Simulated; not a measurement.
Run on NaNbO₃ (P4/mbm, 10 atoms in the cell): dielectric-response calculation.

Method: LDA (PW92), default PAW files made with PBE (plane waves).

```xyz
10
Lattice="5.5690 0.0000 0.0000 0.0000 5.5690 0.0000 0.0000 0.0000 3.9441" Properties=species:S:1:pos:R:3 pbc="T T T"
Nb     0.0000     0.0000     0.0000
Nb     2.7845     2.7845     0.0000
Na     0.0000     2.7845     1.9720
Na     2.7845     0.0000     1.9720
O      0.0000     0.0000     1.9720
O      2.7845     2.7845     1.9720
O      1.5142     1.2703     0.0000
O      4.2987     1.5142     0.0000
O      4.0548     4.2987     0.0000
O      1.2703     4.0548     0.0000
```

Reference input (self-consistent single point, DFT, LDA (PW92), plane waves, default PAW files made with PBE): kpoints.mp_grid.grid = 4 4 6; hamiltonian.xc = lda; hamiltonian.pseudopotentials = {kind: paw} (the program's default PAW files); scf.occupations.method = fermi_dirac; scf.occupations.width = 0.05 eV. This run's input differs from it in these lines:

```diff
@@ -25,8 +25,4 @@
   occupations:
-    method: fermi_dirac
-    width: 0.05
-output:
-  forces: true
-  eigenvalues: true
-  stress: true
+    method: fixed
+dielectric: {}
```

Output (repeated stretches shortened):

```
SCF iter   1: F=—  HF=-15160.378364 eV  |F-HF|=—  |Δ(HF+E_count)|=         —  Δρ=1.83e-2  dr2=3.73e-1  ethr=1.77e-3  ⟨swp⟩=4.8  Hψ=7108  notcnv=0  defer=305
all-band conjugate gradients solve this SCF's bands
preconditioner: auto → Resta (q_TF=auto, 2.542 Å⁻¹)
SCF iter   2: F=—  HF=-15160.298702 eV  |F-HF|=—  |Δ(HF+E_count)|=   7.97e-2  Δρ=7.02e-3  dr2=4.64e-2  ethr=4.66e-4  ⟨swp⟩=2.0  Hψ=3356  notcnv=0  defer=317
   [... lines left out ...]
SCF iter   7: F=—  HF=-15160.286138 eV  |F-HF|=—  |Δ(HF+E_count)|=   7.90e-6  Δρ=3.52e-5  dr2=1.45e-6  ethr=4.49e-8  ⟨swp⟩=2.0  Hψ=2869  notcnv=0  defer=150
SCF iter   8: F=—  HF=-15160.286135 eV  |F-HF|=—  |Δ(HF+E_count)|=   3.77e-6  Δρ=5.80e-6  dr2=3.65e-8  ethr=1.82e-9  ⟨swp⟩=2.2  Hψ=2792  notcnv=0  defer=150
SCF iter   9: F=—  HF=-15160.286135 eV  |F-HF|=—  |Δ(HF+E_count)|=   4.52e-9  Δρ=1.24e-6  dr2=1.16e-9  ethr=4.56e-11  ⟨swp⟩=2.3  Hψ=3190  notcnv=0  defer=150
SCF iter  10: F=-15160.286135 eV  HF=-15160.286135 eV  |F-HF|=1.82e-11  |Δ(HF+E_count)|=  3.07e-10  Δρ=2.13e-7  dr2=4.88e-11  ethr=1.00e-12  ⟨swp⟩=10.3  Hψ=7260  notcnv=0
SCF 1 converged in 10 iterations: F = -15160.286135 eV  dr2 = 4.88e-11
DFPT response loops at Γ: preconditioner auto → Resta (q_TF=auto, 2.542 Å⁻¹)  ε∞=6.1 (no band partly filled) …
── the response to a field inside a basis, on 6×6×8 k-points: an SCF that follows is theirs, and a resumed run solves both again ──
Crystal: 10 atoms, lattice volume = 122.319 Å³
Bands: 41, of which v1, the nominal top of the filled ones, is band 40 counted from 1 (39 counted from 0)
k-points: 24 of 288
Initial density: handed on by an earlier stage of this run
Initial wavefunctions: pseudopotential atomic-orbital guess (no wavefunctions were taken with the density)
Eigensolver: Dense (24 Hₖ)
   [... lines left out ...]
Free energy (F): -15160.286135 eV
Fermi energy:    7.089664 eV
   [... lines left out ...]
         0.00000    0.00000   -1.67511
    site 9:
        -4.41238    2.74932    0.00000
         2.74932   -4.41238    0.00000
         0.00000    0.00000   -1.67511
  Z* charge neutrality: 1.087e-2 e pre-enforcement
  solved inside a basis spanned on kpoints, on 6×6×8 k-points, its susceptibility summed on 8×8×12: ε∞ is read to err by 2.5e-2, Z* by 7.7e-2 e (field_mesh …
```

The first SCF converged in 10 iterations; both SCFs of the run together took 15.

Summary of the result:
* **Free energy E − TS (on the zero of these files)**: -15160.2861 eV
* **Top of the valence band (on the code's own zero)**: 7.09 eV
* **Gap on the k-point mesh**: 1.62 eV
* **ε∞ with the ions clamped, response on 6×6×8 k-points, estimated error 0.025 (xx, yy, zz)**: 6.16, 6.16, 6.17
* **Born charges on the same 6×6×8 k-points (mean of the diagonal, e)**: Nb 9.39, Nb 9.39, Na 1.13, Na 1.13, O -3.52, O -3.52, O -3.50, O -3.50, O -3.50, O -3.50

The cell is that of the high-temperature tetragonal phase, measured at 888 K, and was not relaxed at this level. It is not the room-temperature structure of NaNbO₃.

Cost on one core of a shared machine: roughly 3 min.

Keys are those of the program.
